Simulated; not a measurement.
The reference is As in the A7 type structure (space group R-3m, No. 166; a = 3.759 Å, c = 10.735 Å (hexagonal axes); layered).

Level of theory: r2SCAN+rVV10, no spin-orbit coupling, earlier PAW set.

Before the change:

| Item | Value |
|---|---|
| Volume per atom | 21.89 Å³ |

It is then changed as follows: full substitution As → In; the structure is relaxed again.

Tabulated Pauling electronegativity and covalent radius: As 2.18, 1.19 Å; In 1.78, 1.42 Å.

Question: What happens to the volume per atom?

Answer: The volume per atom goes up by 4.58 Å³ to 26.47 Å³.

No phonon test of stability was made. For In in this form, whether it has been made was not checked. In left the layered A7 type on relaxing: it ended in a rhombohedral cell with one atom (still R-3m), where each atom has six equal neighbours at 3.06 Å, so the volume change includes this change of structure. This is not the structure that In has at room temperature and ambient pressure.
